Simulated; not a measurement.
Se, element substitutions

Consider Se (space group P3_121, No. 152; a = 4.039 Å, c = 5.120 Å; made of chains).

Each row replaces one element on all its sites; cell and atoms are relaxed.

The values are results of plane-wave PAW DFT at the PBEsol level (unnamed code 420 eV), spin-orbit coupling left out, earlier PAW set, not measurements.

Base values:

```
Item               Result
---------------  --------
Volume per atom  24.11 Å³
```

### Question
The aim is a volume per atom between 30.44 Å³ and 32.98 Å³. Which of these changes reaches it?
(A) Se → Ge
(B) Se → Te
(C) Se → As

### Answer
B, Se → Te. It gives 32.04 Å³; Se → As gives 19.46 Å³; Se → Ge gives 18.99 Å³. Changes not listed may reach it too

Whether these cells are dynamically stable was not tested. As relaxed here, Ge is a hypothetical phase, not in the database extracts checked. For As in this form, whether it has been made was not checked. As (to Pm-3m) and Ge (to Pm-3m) changed shape or symmetry markedly on relaxing and may have left the parent's structure type. No dispersion term is included in the PBEsol runs. This is not the structure that As has at room temperature and ambient pressure.
